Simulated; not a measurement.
CuI under a change: tensor shear ε_xy = +0.57 %

The reference is CuI in the zinc blende structure (space group F-43m, No. 216; a = 6.0793 Å). Axes: x, y, z lie along the cube axes.

Now apply this change: a pure shear with ε_xy = ε_yx = 0.0057; the atoms relax in the strained cell.

Method: PBE, no spin-orbit coupling. Γ-centred 9×9×9 mesh, Fermi–Dirac width 0.05 eV.

| quantity | base | changed | shift |
|---|---|---|---|
| shortest interatomic distance | 2.632 Å | 2.631 Å | -0.001 Å |
| energy relative to the base (free energy F) | 0 meV/atom | +0.2 meV/atom | +0.2 meV/atom |
| pressure (mean of the normal stresses, compression positive) | -0.01 GPa | -0.01 GPa | 0.00 GPa |
| band gap | 1.10 eV | 1.09 eV | -0.01 eV |
| gap character | direct at Γ | direct at Γ | – |
| valence-band top at Γ (three highest levels, from the VBM) | 0.00, 0.00, 0.00 eV | 0.00, -0.01, -0.02 eV | – |
| valley order (the lowest conduction-band minima on the path, energy above the VBM, named in the base's zone) | Γ 1.10 eV; L along ⟨111⟩ 2.13 eV | Γ 1.09 eV; L along [1-11] 2.09 eV; L along [11-1] 2.16 eV | – |
| stress (xx, yy, zz, yz, xz, xy; compression positive) | – | (-0.01, -0.01, -0.01, 0.00, 0.00, -0.25) GPa | – |

Final structure:

```
CuI
1.0
    0.01733     3.03967     3.03967
    3.03967     0.01733     3.03967
    3.05700     3.05700     0.00000
Cu I
1 1
Direct
  0.00122   0.00122   0.99878
  0.24878   0.24878   0.25122
```

Cost of the whole job for the changed cell (relaxation, final SCF and bands): very roughly 40 core-seconds.

Spin-orbit coupling, missing from the scalar runs, can matter with I. Whether these cells are dynamically stable was not tested. The final runs are not spin-polarised. Labels are those of the standard path for the cell's own space group.
